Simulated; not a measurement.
## monolayer As (puckered, black-phosphorus type): band-edge transport data

Consider the following.

```
CELL_PARAMETERS angstrom
      4.86536     0.00000     0.00000
      0.00000     3.67829     0.00000
      0.00000     0.00000    18.28068
ATOMIC_POSITIONS crystal
  As 0.57522 0.00000 0.56523
  As 0.92478 0.50000 0.56523
  As 0.42478 0.00000 0.43477
  As 0.07522 0.50000 0.43477
```

All values below come from PBE, rigid bands (plane waves, PAW, scalar-relativistic). Condition of this run: uniaxial strain xx +2 %, other axes clamped. How the cell was made: cell and atoms relaxed with PBE, then loaded as said.

band gap: 1.00 eV
electron conductivity mass (300 K, dilute): 0.24 (x), 1.18 (y) mₑ
effective density of states N_c (300 K): 6.1e12 cm⁻²
Seebeck coefficient, n-type 1.8e12 cm⁻², 300 K: -274 (x), -311 (y) μV/K

Rigid bands; masses and Seebeck coefficients take one relaxation time τ for all states and one kind of carrier; polarons and phonon drag are left out. Spin-orbit coupling is left out.
